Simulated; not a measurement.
Levels about the gap of amorphous Ti20O41Sr (62 atoms in a cell of 770 Å³, 3.67 g/cm³; zone centre alone, so wide bands show as single levels with stretches between that a denser mesh fills), at the geometry that PBE relaxed, where it gives 1.7 GPa on a denser mesh. The participation number counts the atoms over which a state spreads; weights are charges in smoothed Voronoi cells. The levels come from a single point, so bond lengths are those of that geometry. Method of the levels: PBE, scalar-relativistic without spin-orbit coupling. Sampling: the zone centre alone; Fermi-Dirac width 0.02 eV; no spin polarisation. At PBE the lowest empty level is more localised than the others listed, but still spreads over several atoms; the empty levels above it spread more widely.

Preparation: random packing, a CHGNet melt and quench, and a DFT relaxation. O atoms were pushed apart under 1.9 Å during the dynamics, to hinder bonds among them. The hot cell started wider than the set density and was brought back towards it in steps. It is the lowest in DFT energy of 2 quenches. It is a model cell: composition and starting density were chosen by hand, and all elements were melted together. No dispersion term was used. Its density started from a set value of 3.67 and ended at 3.67 g/cm³. Cooling (nominally 360 K/ps over its main leg) ran many orders faster than in experiment, which tends to leave more defects and strain. Values belong to this one cell and scatter from quench to quench. The volume was held where the preparation left it and the shape relaxed, at a PBE pressure of 1.7 GPa. Stress components on the final sampling reach 1.8 GPa. On a 2×2×2 Γ-centred mesh force components of up to 0.14 eV/Å stay, since the relaxation ran on the zone centre alone.

| E - E(highest filled), eV | filling | participation number | largest on | weight O | weight Ti | weight Sr |
|---|---|---|---|---|---|---|
| -0.29 | filled | 19.5 | O, 2 neighbours | 0.92 | 0.08 | 0.00 |
| -0.25 | filled | 22.5 | O, 3 neighbours | 0.92 | 0.08 | 0.00 |
| -0.21 | filled | 22.4 | O, 3 neighbours | 0.94 | 0.06 | 0.00 |
| -0.15 | filled | 14.6 | O, 3 neighbours | 0.93 | 0.07 | 0.00 |
| -0.11 | filled | 17.2 | O, 3 neighbours | 0.93 | 0.07 | 0.00 |
| -0.07 | filled | 18.8 | O, 2 neighbours | 0.94 | 0.06 | 0.00 |
| 0.00 | filled | 13.4 | O, 2 neighbours | 0.94 | 0.06 | 0.00 |
| 2.65 | empty | 6.6 | Ti, 6 neighbours | 0.21 | 0.79 | 0.00 |
| 2.78 | empty | 14.2 | Ti, 6 neighbours | 0.19 | 0.81 | 0.00 |
| 2.82 | empty | 16.5 | Ti, 6 neighbours | 0.19 | 0.81 | 0.00 |
| 2.90 | empty | 18.1 | Ti, 6 neighbours | 0.20 | 0.80 | 0.00 |
| 2.94 | empty | 11.1 | Ti, 6 neighbours | 0.18 | 0.82 | 0.00 |
| 2.99 | empty | 16.8 | Ti, 5 neighbours | 0.19 | 0.81 | 0.00 |
| 3.02 | empty | 18.3 | Ti, 5 neighbours | 0.19 | 0.81 | 0.00 |

Most localised among these is the empty level at +2.65 eV, on a Ti atom, which has 6 neighbours (O 1.90 Å, O 1.94 Å, O 1.95 Å, O 1.95 Å, O 2.09 Å, O 2.14 Å).
